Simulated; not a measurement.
**Effect of S → Ir on WS2**

Consider WS₂ in the 2H-MoS2 type structure (space group P6_3/mmc, No. 194; a = 3.1703 Å, c = 12.4930 Å; layered, stacked along the Cartesian z axis).

It is then changed as follows: every S is replaced by Ir; the structure is relaxed again.

Computed with r2SCAN+rVV10, no SOC, earlier PAW set. k-mesh 19×19×4 (Γ-centred); smearing 0.05 eV (Fermi–Dirac), for the changed cell.

```tsv
quantity	base	changed	shift
volume per atom	18.12 Å³	14.60 Å³	-3.52 Å³
density	7.57 g/cm³	21.54 g/cm³	+13.97 g/cm³
lattice parameter a	3.170 Å	2.758 Å	-0.4127 Å
c/a ratio	3.941	4.824	+0.883
space group	P6_3/mmc (No. 194)	P6_3/mmc (No. 194)	–
shortest interatomic distance	2.407 Å	2.684 Å	+0.277 Å
band gap	1.13 eV	zero	–
```

Spin-orbit coupling, missing from the scalar runs, can matter with W. Stability against distortions was not tested. As relaxed here, Ir2W is a hypothetical phase, not in the database extracts checked. The final runs are not spin-polarised. Ir2W changed shape or symmetry markedly on relaxing and may have left the parent's structure type.
